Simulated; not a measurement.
A calculation on rutile RuO₂ returned lattice constant a 4.480 Å, lattice parameter c 3.107 Å, equilibrium volume per atom 10.39 Å³/atom, bulk modulus 280 GPa, cohesive energy 5.18 eV/atom, all without spin. A separate run started antiferromagnetic gave a magnetic moment of 0.76 μB on each Ru.

For reference: lattice constant a 4.497 Å (measured, room temperature, no zero-point or thermal correction; as tabulated in Hiroi (2015), arXiv:1503.02262); lattice parameter c 3.105 Å (measured, room temperature, no zero-point or thermal correction; as tabulated in Hiroi (2015), arXiv:1503.02262); bulk modulus 270 GPa (measured, room temperature, no zero-point or thermal correction; as tabulated in LI and ZENG (2008), arXiv:0807.3251).

**Question.** Which level of theory produced these numbers?
(A) PBEsol
(B) r²SCAN
(C) PBE
(D) LDA

**Answer.** B, r²SCAN

The others give: LDA 4.427 Å, 3.073 Å, 10.04 Å³/atom, 301 GPa, 6.86 eV/atom, 0.00 μB; PBE 4.523 Å, 3.119 Å, 10.64 Å³/atom, 251 GPa, 5.36 eV/atom, 0.00 μB; PBEsol 4.466 Å, 3.092 Å, 10.28 Å³/atom, 279 GPa, 5.96 eV/atom, 0.00 μB.

Unless a cell is named, each level is at its own relaxed cell (LDA 10.04, PBE 10.64, PBEsol 10.28, r²SCAN 10.39 Å³/atom).

With all four levels, the lattice parameters, volumes, bulk moduli and cohesive energies are for the crystal without spin; the moments are from separate runs started antiferromagnetic.

The program's density-functional and Hartree–Fock values are scalar-relativistic unless marked +SOC, with PAW data made under PBE.
